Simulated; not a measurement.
## Amorphous Ga28O42

Preparation: random packing, a CHGNet melt and quench, and a DFT relaxation. O atoms were pushed apart under 1.9 Å during the dynamics, to hinder bonds among them. The hot cell started wider than the set density and was brought back towards it in steps. It is the lowest in DFT energy of 2 quenches. It is a model cell: composition and starting density were chosen by hand, and all elements were melted together. No dispersion term was used. It was annealed in between by ab initio MD, 121 steps of 2.0 fs from 1320 K.

Methods: PBE, scalar-relativistic without spin-orbit coupling; r2SCAN, scalar-relativistic without spin-orbit coupling. Geometry, pressure, stress and energy are those of the PBE run. Its sampling: a 2×2×2 Γ-centred mesh; Fermi-Dirac width 0.02 eV; no spin polarisation. Other functionals are single points at the zone centre (r2SCAN at 500 eV), free to take moments where seeds were set. At PBE the levels at the filled edge of the gap are localised (band-tail or defect states), and the nearest spread-out levels lie 2.1 eV apart at the zone centre.

| Quantity | Result |
|---|---|
| Number of atoms in the cell | 70 |
| Density (volume relaxed, without dispersion) | 4.95 g/cm^3 |
| Volume per atom | 12.57 Å³ |
| Pressure on a 2×2×2 Γ-centred mesh | 0.9 kbar |
| Largest force and stress component on that mesh (the relaxation ran on the zone centre alone) | 0.05 eV/Å and 1.6 GPa |
| Energy relative to beta Ga2O3 (lowest mix at this level among the phases computed, not always the ambient ones) | 0.163 eV/atom |
| Level gap on a 2×2×2 Γ-centred mesh (PBE) | 1.20 eV |
| Level gap at the zone centre (PBE) | 1.19 eV |
| Level gap at the zone centre (r2SCAN) | 1.71 eV |

Bonds are counted up to Ga-Ga 2.68 Å, Ga-O 2.32 Å, O-O 1.58 Å. Two cations that share two anions don't count as bonded, nor two that share one unless they lie closer than Ga-Ga 2.61 Å.

* **Mean coordination of Ga by anions**: 4.43 (17 with 4, 10 with 5, 1 with 6)
* **Mean coordination of O**: 2.95 (5 with 2, 34 with 3, 3 with 4)
* **Mean Ga-O bond**: 1.934 Å (spread 0.087 Å, 124 counted)
* **Bond angle at Ga**: mean 107.5°, spread 23.1°

Its density started from a set value of 4.73 g/cm³. The quench (nominally 350 K/ps over its main leg) was far faster than any real one, so the model tends to hold more defects than a real film. A cell of this size samples the disorder only roughly. The volume was free in the relaxation, at fixed shape. Stress components on the final sampling reach 1.6 GPa.
